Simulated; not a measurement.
Consider the formation energy of SiGe3 (P-4m2) from the elements. Reaction: Si (diamond) + 3 Ge (diamond) → SiGe3 (P-4m2). The sign is products less reactants. The value is per atom of the solid.

SiGe3 (P-4m2), 4 atoms in the cell; this is a structure built by hand that this text hasn't matched to a measured one, k-point mesh 8×8×6 on the run's own vectors.
```
CELL_PARAMETERS angstrom
      4.01477     0.00000     0.00000
      0.00000     4.01477     0.00000
      0.00000     0.00000     5.67341
ATOMIC_POSITIONS crystal
  Si 0.00000 0.00000 0.00000
  Ge 0.50000 0.00000 0.24354
  Ge 0.50000 0.50000 0.50000
  Ge 0.00000 0.50000 0.75646
```

Si (diamond, Fd-3m), 2 atoms in the cell, k-point mesh 10×10×10 on the run's own vectors. Conventional cell: a = b = c = 5.4700 Å, α = β = γ = 90.00°.

Ge (diamond, Fd-3m), 2 atoms in the cell, k-point mesh 10×10×10 on the run's own vectors. Conventional cell: a = b = c = 5.7599 Å, α = β = γ = 90.00°.

Plane-wave PAW calculations with the program, its default PAW set, cutoff 420 eV, 500 eV for r2SCAN. The structures are at rest with PBE; other levels are single points on them. HSE06 runs on coarser k-point meshes, mended by the PBE difference between the two meshes. Neutral cells; Fermi-Dirac smearing of at most 0.05 eV in the solids, energies taken to zero width. The lattices are those relaxed with PBE, so at other levels the solids can be strained, which adds to the spread. A dispersion term (D3(BJ), or D4 for r2SCAN) was computed beside these levels and is taken off wherever the name lacks it. No zero-point or thermal terms.

**Question.** What is the computed value (HSE06)?

**Answer.** 0.01 eV/atom, for Si (diamond) + 3 Ge (diamond) → SiGe3 (P-4m2).

**Question.** How does the value move with the functional?

**Answer.** 
| Level | value (eV/atom) | less HSE06 |
|---|---|---|
| r2SCAN | 0.01 | 0.00 |

The levels shown span only 0.00 eV/atom, too little to tell them apart.
